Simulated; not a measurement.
A run: Sn with a change (uniaxial stress, 8 GPa tension along x); r2SCAN, PAW, 500 eV (without spin-orbit coupling), earlier PAW set.

Input:

Input:
```yaml
crystal:
  lattice:
    - [-2.9440944463, 2.9440944463, 1.5936082445]
    - [2.9440944463, -2.9440944463, 1.5936082445]
    - [2.9440944463, 2.9440944463, -1.5936082445]
  atoms:
    - { symbol: Sn, position: [0.75, 0.25, 0.5] }
    - { symbol: Sn, position: [0, 0, 0] }
basis: { ecutwfc: 500, ecutrho_ratio: 4, xc_grid: 4, fft_grid_basis: typed }
kpoints: { mp_grid: { grid: [21, 21, 21] } }
hamiltonian:
  xc: r2scan
  dispersion: none
  pseudopotentials: { paw: { folder: ./paw }, kind: paw }
scf: { occupations: { method: fermi_dirac, width: 0.1 } }
relax: { f_tol: 0.005, max_steps: 50, cell: { stress_tol: 0.01, sigma_target: [-8, 0, 0, 0, 0, 0] } }
output: { forces: true, stress: true }
checkpoint: { write: state.ck, write_every: 1000 }
```

Output (explanatory and most iteration lines left out):

```
Relaxation: its limit of steps is 50 (relax.max_steps)
Pseudopotential: Sn, paw, valence charge 14
Crystal: 2 atoms, lattice volume = 55.252 Å³
Basis set: ecut = 500 eV, 1389 PW (Γ), exchange–correlation on 144×144×144 points (64 copies of the dense FFT grid, shifted against one another)
Bands: 18, of which v1, the nominal top of the filled ones, is band 14 counted from 1 (13 counted from 0)
Symmetry: 8 space group operations
k-points: 1331 of 9261
Functional: x = r2scan, c = r2scan; τ floored in thin density (d = 2e-4 eV/Å³)
SCF iter   1: F=—  HF=-12077.084730 eV  |F-HF|=—  |Δ(HF+E_count)|=         —  Δρ=1.48e-2  dr2=9.31e-2  dr2_τ=1.08e-3  ethr=3.27e-4  ⟨swp⟩=1.0  Hψ=161827  notcnv=0
SCF iter   2: F=—  HF=-12077.151202 eV  |F-HF|=—  |Δ(HF+E_count)|=   6.65e-2  Δρ=1.05e-2  dr2=4.47e-2  dr2_τ=5.70e-4  ethr=3.27e-4  ⟨swp⟩=2.1  Hψ=33403  notcnv=0
SCF 1 converged in 7 iterations: F = -12077.174798 eV  dr2 = 5.22e-8
relax step   1: F+E_penalty+E_count = -12077.17479770 eV  Δ(F+E_penalty+E_count) = +0.000e0 eV  max|allowed force component| = 2.957e-8 eV/Å  Δτ_max = 0.0000 Å  P = -0.003 GPa  Ω = 55.252 Å³  (7 SCF iters, dr2 threshold 1.00e-7 eV, accepted)
[... steps on the carried basis left out ...]
relax step   9: F+E_penalty+E_count = -12077.00368104 eV  Δ(F+E_penalty+E_count) = -2.311e-4 eV  max|allowed force component| = 4.172e-5 eV/Å  Δτ_max = 0.0000 Å  P = -2.660 GPa  Ω = 59.797 Å³  stress off target by 6.93e-3 GPa  SCF on the basis re-selected at this cell (its energy is not comparable with the rows above)  (7 SCF iters)
SCF converged after 7 iterations
Free energy (F): -12077.003681 eV
Internal energy: -12076.968935 eV  (E = F + TS)
E sigma→0 (E₀):  -12076.986308 eV
Entropy (-TS):   -0.034746 eV (-17.373 meV/atom)
Fermi energy:    9.374268 eV
--- Forces (eV/Å), atoms counted from 1 ---
  atom   1  Sn     0.00000000     0.00000000    -0.00004172
  atom   2  Sn     0.00000000     0.00000000     0.00004172
--- Stress (GPa, compression-positive) ---
       -7.993067       0.000000       0.000000
        0.000000       0.006091       0.000000
        0.000000       0.000000       0.006393
  P = ⅓ Tr σ = -2.6602 GPa (-26.602 kbar)
--- Relaxed structure (8 steps of the walk, 8 accepted, 1 SCFs on fresh bases) ---
  cell:  # Å, volume = 59.7967 Å³
    - [-3.3240133015035505, 2.7918150714304004, 1.6108976809878275]
    - [3.3240133015035505, -2.7918150714304004, 1.6108976809878275]
    - [3.3240133015035505, 2.7918150714304004, -1.6108976809878275]
  atoms:
    - { symbol: Sn, position: [0.8750221965283739, 0.3750221965283737, 0.5000000000000001] }
    - { symbol: Sn, position: [-0.12502219652837374, -0.12502219652837374, 0.0] }
```

Load acts through the strain it causes; cell and atoms are relaxed under it. sigma_target is in GPa, compression positive, in the order xx, yy, zz, yz, xz, xy. Beyond what the load breaks, stability against distortions was not tested. The cell was made from Sn (space group I4_1/amd, No. 141) by this change: uniaxial stress, 8 GPa tension along x. The start is β-Sn, but the relaxed cell is no longer a strained β-Sn: it has gone over to simple hexagonal Sn (P6/mmm, No. 191, within 0.01 Å), with the hexagonal axis along x.
